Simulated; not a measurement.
A 64-atom cell of Ag on the Cl site in rock-salt AgCl, charge +2, off equilibrium (a step of a relaxation). These are PBE, PAW (plane waves to 420 eV) values and carry that method's errors. 2×2×2 shifted k-points, no spin polarisation. The relaxation began from the geometry relaxed at the charge before, with small random moves.

```
64
Lattice="11.220 0.000 0.000 0.000 11.220 0.000 0.000 0.000 11.220" Properties=species:S:1:pos:R:3 pbc="T T T"
Ag     0.122    -0.070     0.131
Ag     0.013     2.912     2.734
Ag     1.932     0.121     2.841
Ag     2.873     2.940    -0.115
Ag    -1.002     0.232     2.785
Cl     0.207     3.091    -0.128
Cl     2.579     0.057    -0.096
Cl     2.508     2.639     2.849
Ag     0.148     0.031     5.536
Ag     0.067     2.778     8.410
Ag     2.773     0.069     8.333
Ag     2.966     2.860     5.544
Cl    -0.155    -0.082     8.450
Cl    -0.108     2.592     5.667
Cl     2.921     0.083     5.601
Cl     2.840     2.739     8.239
Ag     0.018     5.625    -0.079
Ag     0.024     8.700     2.687
Ag     2.905     5.706     2.742
Ag     2.842     8.490    -0.092
Cl    -0.053     5.678     2.961
Cl     0.026     8.170    -0.181
Cl     3.045     5.776     0.233
Cl     2.517     8.835     2.704
Ag     0.100     5.583     5.540
Ag     0.019     8.425     8.337
Ag     2.825     5.645     8.375
Ag     2.847     8.380     5.656
Cl     0.284     5.710     8.120
Cl     0.193     8.654     5.618
Cl     2.972     5.589     5.269
Cl     3.043     8.621     8.416
Ag     5.517     0.036    -0.062
Ag     5.668     2.844     2.720
Ag     7.162    -0.770     3.373
Ag     8.369     2.736     0.065
Cl     5.197     0.369     2.507
Cl     5.530     2.834    -0.179
Cl     8.872    -0.017     0.337
Cl     8.724     2.531     2.788
Ag     5.608    -0.080     5.787
Ag     5.679     2.824     8.348
Ag     8.503    -0.004     8.557
Ag     8.491     2.763     5.691
Cl     5.935    -0.070     8.578
Cl     5.878     2.602     5.665
Cl     8.522    -0.249     5.537
Cl     8.514     2.894     8.563
Ag     5.719     5.653    -0.090
Ag     5.347     8.175     2.793
Ag     8.529     5.554     2.864
Ag     8.439     8.388     0.036
Cl     5.897     5.355     2.903
Cl     5.690     8.494     0.321
Cl     8.357     5.522     0.064
Cl     8.748     8.473     2.790
Ag     5.722     5.532     5.650
Ag     5.668     8.374     8.457
Ag     8.522     5.539     8.512
Ag     8.606     8.306     5.789
Cl     5.389     5.644     8.329
Cl     5.536     8.442     5.306
Cl     8.441     5.681     5.719
Cl     8.298     8.210     8.540
```

**Question.** Which atoms (counted from 1) feel the largest forces, and how much energy is released by the end of this relaxation?

**Answer.** 
```
atom     Fx     Fy    Fz  size (eV/Å)
----  -----  -----  ----  -----------
Ag35   0.19  -0.01  0.01         0.19
Ag5   -0.16  -0.07  0.08         0.19
```
Relaxation lowers the energy by 0.10 eV.
